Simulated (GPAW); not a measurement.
Input and output of a self-consistent single point for Ti3In (Fm-3m, 4 atoms in the cell) (GPAW).

Computed with LDA (Perdew-Wang 92), GPAW PAW datasets LDA (gpaw-data 1.0.1) (plane waves; GPAW).

```xyz
4
Lattice="0.0000 3.3211 3.3211 3.3211 0.0000 3.3211 3.3211 3.3211 0.0000" Properties=species:S:1:pos:R:3 pbc="T T T"
Ti     4.9816     4.9816     4.9816
Ti     1.6605     1.6605     1.6605
Ti     0.0000     0.0000     0.0000
In     3.3211     3.3211     3.3211
```
Moments meant for the start (each program seeds them in its own way; μB, in the order of the atoms Ti Ti Ti In): 0.0 0.0 1.0 0.0.

Reference input (self-consistent single point, DFT PBEsol, plane waves, GPAW PAW datasets PBEsol (made by gpaw-setup)): spinpol = true; mode = pw; ecut = 850 eV; xc = PBEsol; kpts = 8 8 8; mesh shift (steps) = 0 0 0; occupations.name = fermi-dirac; occupations.width = 0.1 eV; nbands = -10; convergence.density = 1e-05 e/electron; symmetry.symmorphic = false; symmetry.tolerance = 0.0005. This run's input differs from it in these lines:

```diff
@@ -18,3 +18,3 @@
             mode=PW(850),
-            xc='PBEsol',
+            xc='LDA',
             kpts={'size': (8, 8, 8), 'gamma': True},
```

Its files differ too (potentials: GPAW PAW datasets LDA (gpaw-data 1.0.1)).

Log, with long lists cut:

```
     iter     time        total  log10-change:  magmom
                         energy   eigst   dens
iter:   1 --:--:--   -26.704185                   +1.0038
iter:   2 --:--:--   -26.622142   -1.14  -1.44    +0.9763
iter:   3 --:--:--   -26.405076   -1.80  -1.47    +0.9764
iter:   4 --:--:--   -26.142205   -1.08  -1.56    +0.9735
iter:   5 --:--:--   -26.408369   -1.04  -2.00    +0.9779
iter:   6 --:--:--   -26.155402   -1.34  -1.89    +0.9826
iter:   7 --:--:--   -26.156712   -2.17  -2.41    +0.9777
iter:   8 --:--:--   -26.156952c  -2.58  -2.51    +0.9674
iter:   9 --:--:--   -26.148740c  -2.97  -2.60    +0.9658
iter:  10 --:--:--   -26.148133c  -3.76  -3.07    +0.9657
iter:  11 --:--:--   -26.154020c  -3.09  -3.34    +0.9674
iter:  12 --:--:--   -26.147777c  -2.95  -2.92    +0.9637
   [... 9 lines left out ...]
iter:  22 --:--:--   -26.146496c  -5.87  -4.45    +0.9009
iter:  23 --:--:--   -26.146467c  -6.46  -4.57    +0.9007
iter:  24 --:--:--   -26.146455c  -7.08  -4.77    +0.9001
iter:  25 --:--:--   -26.146346c  -6.56  -4.82    +0.8940
iter:  26 --:--:--   -26.146324c  -7.02  -5.12c   +0.8928
iter:  27 --:--:--   -26.146307c  -7.38  -5.17c   +0.8919
iter:  28 --:--:--   -26.146303c  -7.69c -5.27c   +0.8917
Converged after 28 iterations.

Dipole moment: (0.000000, 0.000000, 0.000000) |e|*Ang

Total magnetic moment: (0.000000, 0.000000, 0.891670)
Local magnetic moments:
   0 Ti ( 0.000000,  0.000000,  0.087327)
   1 Ti ( 0.000000,  0.000000,  0.087327)
   2 Ti ( 0.000000,  0.000000,  0.380752)
   3 In ( 0.000000,  0.000000, -0.005996)

Energy contributions relative to reference atoms: (reference = -229356.137600)

Kinetic:        +17.597821
Potential:      -15.286586
External:        +0.000000
XC:             -28.415856
Entropy (-ST):   -0.224735
Local:           +0.070686
SIC:             +0.000000
--------------------------
Free energy:    -26.258671
Extrapolated:   -26.146303

Spin contamination: 0.010387 electrons
Showing only first 2 kpts
                      Up                     Down
   [... lines left out ...]
Fermi level: 8.22504
No gap
   [... lines left out ...]
Energy (eV): -26.146303

Forces in eV/Ang:
  0 Ti    0.00000   -0.00000    0.00000
  1 Ti    0.00000   -0.00000    0.00000
  2 Ti   -0.00000    0.00000   -0.00000
  3 In    0.00000    0.00000    0.00000

Stress tensor:
     0.055037     0.000000    -0.000000
     0.000000     0.055037    -0.000000
    -0.000000    -0.000000     0.055037
Stress (GPa, Voigt): [ 8.818  8.818  8.818 -0.    -0.     0.   ]
```

The run converged in 28 iterations. GPAW prints stress with tension positive. Against the reference run the pressure goes from -4.55 to -8.82 GPa and the size of the net moment goes from 0.43 to 0.22 μB/atom.

The starting cell comes from a database of computed structures (which also holds hypothetical and non-ambient phases and stackings), without a prior relaxation at this level. The run started with a moment on one Ti atom only, and the moments of all three Ti atoms ended parallel; antiparallel orders were not tried. With a pressure of about -9 GPa the cell is away from its equilibrium volume at this level.

Cost on one core of a shared machine: roughly 3 min.
